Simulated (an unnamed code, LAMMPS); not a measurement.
**Si lens of 41 atoms, radius 0.80 nm, coherent in Ge, 5x5x5 cubic cells at the host's lattice parameter**

Cell 28.80 × 28.80 × 28.80 Å, Si41Ge959, 1000 atoms. Prepared with LAMMPS with Tersoff's 1989 multicomponent potential (SiCGe.tersoff): minimisation of the atoms in this fixed cell, which is too wide for the potential and leaves it under 4 GPa of tension. 

That structure was relaxed on with PBE, support functions at accuracy medium on the grid of 370 eV (unnamed code). Basis: localised support functions (accuracy medium) on a full density matrix. k-points: zone centre alone; occupations: Fermi-Dirac, 0.010 eV; spin polarisation not allowed. Spin-orbit coupling is left out.

Question: What does DFT change in the classical structure?

Answer: The energy falls by 0.6 meV an atom over 3 steps; atoms move by 0.014 Å root mean square, 0.04 Å at most.
```csv
quantity,classical minimum,after DFT steps
4-fold atoms (%),100.0,100.0
spread of bond angles (°),0.5,0.6
```
